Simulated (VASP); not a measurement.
**SiC: stress against strain**

SiC (zinc blende, F-43m, 10.360 Å³/atom and stress up to 0.27 GPa in the relaxed cell, cube axes along x, y and z) under an equal strain ε along x and y, with z held. PBEsol in VASP (plane waves, PAW), 600 eV, 12×12×12 Γ-centred mesh, Gaussian smearing 0.05 eV; ions are relaxed, or left where forces stay under 0.02 eV/Å, within the symmetry of each cell. Stress is positive for a compressed cell.

Here s stands for strain and y for stress xx.

```
strain (%)  stress xx (GPa)
----------  ---------------
-1.50                  8.10
-1.00                  5.20
-0.50                  2.41
0.00                  -0.27
0.50                  -2.84
1.00                  -5.31
1.50                  -7.68
3.00                      ?
```

Task: Fit y against s with a straight line, and predict the withheld value at s = 3.00.

Result: Means: s 0, y -0.056. About the means, the sum of products is -36.805 and the sum of squares of s is 7.0000; the slope is their ratio. Least squares gives y = -0.056 - 5.2579·s. Residuals (row less fit): 0.269, -0.002, -0.163, -0.214, -0.155, 0.004, 0.263; standard error 0.218 (degrees of freedom: 5). The slope gives the elastic constants C11 + C12 = 526 ± 8 GPa (± standard error of the fit, which holds the terms cut off). At the withheld row, y = -0.056 - 5.2579 × 3.0 = -15.830 GPa. The calculation gives -14.23 GPa, 1.600 GPa above the prediction (7.2 % of the range of y in the table). The row lies outside the fitted rows, so this is an extrapolation. From the scatter of the fitted rows alone, a prediction at this place has a standard error of 0.340 GPa, so the miss is 4.7 times that.

A polynomial of degree 2 through the 12 other runs of the series gives -14.15 there, so most of the miss is curvature that the fit leaves out. Rows are the converged runs of the series near zero and its far end, less any whose ions stayed unrelaxed beside relaxed ones; series whose fitted rows scatter by over a few per cent of the range, as at a crossing or softening among them, aren't shown in this form. Most that stay on the fit to the last digits aren't either.
